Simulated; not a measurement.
A periodic cell of SiC (wurtzite, 2H) whose third vector is tilted, so that it holds one planar fault; atoms relaxed along the normal.

```yaml
crystal:
  lattice:
    - [3.09187, 0.00000, 0.00000]
    - [1.54594, 5.73735, 0.00000]
    - [0.77297, -1.76064, 14.20886]
  atoms:
    - { symbol: Si, position: [0.27032, 0.98504, 0.94864] }
    - { symbol: C, position: [0.46565, 0.04180, 0.05378] }
    - { symbol: Si, position: [0.29811, 0.35142, 0.10471] }
    - { symbol: C, position: [0.72903, 0.50913, 0.06561] }
    - { symbol: Si, position: [0.55477, 0.82386, 0.13320] }
    - { symbol: C, position: [0.01177, 0.87175, 0.20941] }
    - { symbol: Si, position: [0.84057, 0.18415, 0.26943] }
    - { symbol: C, position: [0.26907, 0.34370, 0.23631] }
    - { symbol: Si, position: [0.09724, 0.65659, 0.29789] }
    - { symbol: C, position: [0.55446, 0.70431, 0.37356] }
    - { symbol: Si, position: [0.38300, 0.01691, 0.43420] }
    - { symbol: C, position: [0.81161, 0.17637, 0.40082] }
    - { symbol: Si, position: [0.63994, 0.48913, 0.46198] }
    - { symbol: C, position: [0.09712, 0.53688, 0.53775] }
    - { symbol: Si, position: [0.92556, 0.84956, 0.59864] }
    - { symbol: C, position: [0.35410, 0.00908, 0.56545] }
    - { symbol: Si, position: [0.18254, 0.32175, 0.62633] }
    - { symbol: C, position: [0.63976, 0.36948, 0.70201] }
    - { symbol: Si, position: [0.46806, 0.68225, 0.76324] }
    - { symbol: C, position: [0.89662, 0.84176, 0.72998] }
    - { symbol: Si, position: [0.72515, 0.15437, 0.79067] }
    - { symbol: C, position: [0.18219, 0.20223, 0.86677] }
    - { symbol: Si, position: [0.00740, 0.51736, 0.93568] }
    - { symbol: C, position: [0.43938, 0.67426, 0.89394] }
```

k-points: Γ-centred 9×5×2 mesh; occupations: Fermi-Dirac, 0.050 eV; spin polarisation not allowed. Scalar-relativistic, no spin-orbit coupling.

Problem. By how much is the crystal slipped, and what fault energy does PBE give against the unslipped cell?

Solution. On the pyramidal I {10-11} plane the upper crystal moved by 9/12 of 1/3<11-20>, a shift of (2.32, 0.00) Å; the fault energy is 2490 mJ/m² at the held height of the stack.
